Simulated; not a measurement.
## NaNbO3, pressure series

The reference is NaNbO3 in the cubic perovskite structure (space group Pm-3m, No. 221; a = 3.948 Å; a model cell).

Cell and atoms are relaxed at each pressure.

All numbers come from r2SCAN, PAW, 500 eV (spin-orbit coupling left out).

Candidates:
(a) pressure 1.8 GPa
(b) pressure 60 GPa
(c) pressure −1 GPa
(d) pressure 45 GPa
(e) pressure 18 GPa

Base values:

```
Quantity    Value
--------  -------
Band gap  2.09 eV
```

**Question.** Order them by band gap, highest first.

**Answer.** (b) pressure 60 GPa (2.57 eV), (d) pressure 45 GPa (2.48 eV), (e) pressure 18 GPa (2.28 eV), (a) pressure 1.8 GPa (2.11 eV), (c) pressure −1 GPa (2.07 eV)

Load acts through the strain it causes; cell and atoms are relaxed under it. Whether these cells are dynamically stable was not tested. No other phases were tried under pressure. Many cubic perovskites are stable only at high temperature; tilts and polar distortions were not tested.
